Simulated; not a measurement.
(AlN)6/(GaN)3 zinc blende (111) superlattice on AlN (AlN and GaN held in this type, which need not be the stable form), space group P3m1.

The geometry comes from a PBE relaxation.

```xyz
18
Lattice="3.1135 0.0000 0.0000 -1.5567 2.6963 0.0000 0.0000 0.0000 23.2402" Properties=species:S:1:pos:R:3 pbc="T T T"
Al     0.0000     0.0000    -0.0306
N      0.0000     0.0000     1.8757
Al     0.0000     1.7976     2.5130
N      0.0000     1.7976     4.4185
Al     1.5567     0.8988     5.0558
N      1.5567     0.8988     6.9613
Al     0.0000     0.0000     7.5986
N      0.0000     0.0000     9.5040
Al     0.0000     1.7976    10.1415
N      0.0000     1.7976    12.0473
Al     1.5567     0.8988    12.6803
N      1.5567     0.8988    14.5750
Ga     0.0000     0.0000    15.2860
N      0.0000     0.0000    17.2469
Ga     0.0000     1.7976    17.9464
N      0.0000     1.7976    19.9084
Ga     1.5567     0.8988    20.6127
N      1.5567     0.8988    22.5882
```

Calculation: HSE06 (plane waves to 420 eV, PAW). Spin–orbit coupling is left out. Its k-point mesh 6×6×1, Fermi–Dirac width 0.01 eV. HSE06 ran on meshes of its own (6×6×1); its edges and gaps are taken over the mesh and over extra points off it, mostly where PBE has its edges.

**Question.** List the levels next to the gap at (0.000, 0.000, 0.500) of this cell's own (folded) zone, from the top of the valence band (the table ends after a fixed count of bands, which can cut a degenerate set).

**Answer.** 
```json
[
 {"band": "v4", "E − E_v (eV)": "-0.326"},
 {"band": "v3", "E − E_v (eV)": "-0.326"},
 {"band": "v2", "E − E_v (eV)": "0.000"},
 {"band": "v1", "E − E_v (eV)": "0.000"},
 {"band": "c1", "E − E_v (eV)": "3.750"},
 {"band": "c2", "E − E_v (eV)": "4.548"},
 {"band": "c3", "E − E_v (eV)": "5.477"},
 {"band": "c4", "E − E_v (eV)": "5.651"}
]
```
